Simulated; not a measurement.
A structure of Pt-slab on TaS2-1T (a run towards one local minimum of the spacing) (with S of the lower layer towards Pt of the upper; layers strained to one cell) off equilibrium:

```xyz
25
Lattice="5.7943 0.0000 0.0000 -2.8971 5.0180 0.0000 0.0000 0.0000 30.5240" Properties=species:S:1:pos:R:3 pbc="T T T"
S     -0.9657     5.0180     9.0000
S      1.9314     3.3453     9.0000
S     -0.9657     1.6727     9.0000
Ta     0.0000     0.0000    10.4086
Ta     0.0000     3.3453    10.4086
Ta     2.8971     1.6727    10.4086
S      0.9657     1.6727    11.8172
S      0.9657     5.0180    11.8172
S     -1.9314     3.3453    11.8172
Pt     0.0000     0.0000    14.7172
Pt    -1.4486     2.5090    14.7172
Pt     2.8971     0.0000    14.7172
Pt     1.4486     2.5090    14.7172
Pt     2.8971     3.3453    16.9862
Pt     4.3457     0.8363    16.9862
Pt     0.0000     3.3453    16.9862
Pt     1.4486     0.8363    16.9862
Pt     1.4486     4.1817    19.2552
Pt     2.8971     1.6727    19.2552
Pt    -1.4486     4.1817    19.2552
Pt     0.0000     1.6727    19.2552
Pt     0.0000     0.0000    21.5242
Pt    -1.4486     2.5090    21.5242
Pt     2.8971     0.0000    21.5242
Pt     1.4486     2.5090    21.5242
```

All values below come from PBE+D3(BJ) (plane waves to 420 eV, PAW). No spin–orbit coupling; the runs are not spin-polarised. Its k-point mesh 9×9×1, Fermi–Dirac width 0.05 eV. A dipole correction is on.

Q: What forces act on the atoms (eV/Å, in the order given)?

A: 
| atom | Fx | Fy | Fz |
|---|---|---|---|
| S1 | -0.016 | 0.000 | -2.355 |
| S2 | 0.008 | 0.014 | -2.355 |
| S3 | 0.008 | -0.014 | -2.355 |
| Ta4 | 0.000 | 0.000 | 0.311 |
| Ta5 | 0.000 | 0.000 | 0.127 |
| Ta6 | 0.000 | 0.000 | 0.132 |
| S7 | 0.144 | 0.259 | 2.668 |
| S8 | -0.296 | -0.004 | 2.668 |
| S9 | 0.152 | -0.254 | 2.668 |
| Pt10 | 0.000 | 0.000 | 0.453 |
| Pt11 | -0.107 | 0.130 | 0.060 |
| Pt12 | 0.166 | 0.028 | 0.060 |
| Pt13 | -0.059 | -0.157 | 0.060 |
| Pt14 | -0.061 | -0.010 | 0.328 |
| Pt15 | 0.021 | 0.058 | 0.328 |
| Pt16 | 0.000 | 0.000 | 0.398 |
| Pt17 | 0.039 | -0.047 | 0.328 |
| Pt18 | 0.003 | -0.003 | -0.381 |
| Pt19 | 0.000 | 0.000 | -0.405 |
| Pt20 | 0.001 | 0.004 | -0.381 |
| Pt21 | -0.004 | -0.001 | -0.381 |
| Pt22 | 0.000 | 0.000 | -0.494 |
| Pt23 | -0.011 | 0.002 | -0.494 |
| Pt24 | 0.007 | 0.008 | -0.494 |
| Pt25 | 0.004 | -0.010 | -0.494 |
